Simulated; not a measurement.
The parent structure is LaP in the CsCl type structure (space group Pm-3m, No. 221; a = 3.641 Å; a hypothetical phase, not in the database extracts checked; relaxed with 0.1 eV smearing). Axes: x, y, z lie along the cube axes.

(Cell as relaxed with PBE.)

Levels (PAW): PBE (420 eV, no SOC); r2SCAN (500 eV, no spin-orbit coupling).

Each level relaxes its own structure.

| base | PBE | r2SCAN |
|---|---|---|
| volume per atom | 24.13 Å³ | 24.30 Å³ |
| lattice parameter a | 3.641 Å | 3.649 Å |
| band gap | zero | zero |

It is then changed as follows: strain tensor (xx, yy, zz, yz, xz, xy) = (−1.27, +0.38, +0.04, +0.78, −0.33, +0.92) %; the atoms relax in the strained cell.

```tsv
quantity	PBE	r2SCAN
energy relative to the base (free energy F)	+0.8 meV/atom	___
pressure (mean of the normal stresses, compression positive)	0.7 GPa	___
shortest interatomic distance	3.102 Å	___
```

Question: Predict the r2SCAN column.

Answer: 
- energy relative to the base (free energy F), r2SCAN: +1.3 meV/atom
- pressure (mean of the normal stresses, compression positive), r2SCAN: 0.7 GPa
- shortest interatomic distance, r2SCAN: 3.109 Å

PBE's energy relative to the base lies 0.5 meV/atom below r2SCAN's; PBE's shortest interatomic distance lies 0.007 Å below r2SCAN's (0.2 %); the two agree on the pressure. Neither level is exact; r2SCAN is the comparison here, not a measurement.

The cubic parent is held by symmetry and is unstable against shear at both levels: the shear stresses in the strained cell drive the shear further instead of opposing it (C44 is negative), which lowers the strain energy. No phonon test of stability was made. All final runs are without spin polarisation.
